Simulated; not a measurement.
By PBEsol, the system below comes out a metal.

```xyz
1
Lattice="2.6912 0.0000 0.0000 0.0000 2.6912 0.0000 1.3456 -1.3456 1.9030" Properties=species:S:1:pos:R:3 pbc="T T T"
Rh     0.0000     0.0000     0.0000
```

Space group of this cell: Fm-3m, fcc (Cu type). The cell is taken as given; by PBEsol its mean pressure is -5.7 GPa.

Method: PBEsol (plane waves, PAW).

Varied: the period of the mesh across the current. Costs are rough processor-time ratios of whole runs on one shared host; the tightest setting serves as the reference and is not exact either. The current runs along the normal of (001).

```
setting  rough cost against the tightest  ballistic conductance per area (both spins) (× 10¹⁵ S/m²)
-------  -------------------------------  ---------------------------------------------------------
10×10                          about 1/9                                                       2.33
16×16                          about 1/7                                                       2.46
26×26                          about 1/5                                                       2.38
42×42                          about 1/3                                                       2.32
76×76                                  1                                                          ?
```

**Question.** Estimate from the trend what the tightest setting gives. Which is the loosest setting from which on the ballistic conductance per area (both spins) stays within 0.24 × 10¹⁵ S/m² of that, and at what cost?

**Answer.** The tightest setting gives 2.37 × 10¹⁵ S/m². 10×10 suffices; its cost against the tightest setting's is about 1/9. Every setting of the series meets this tolerance; the loosest misses by 0.035 × 10¹⁵ S/m².
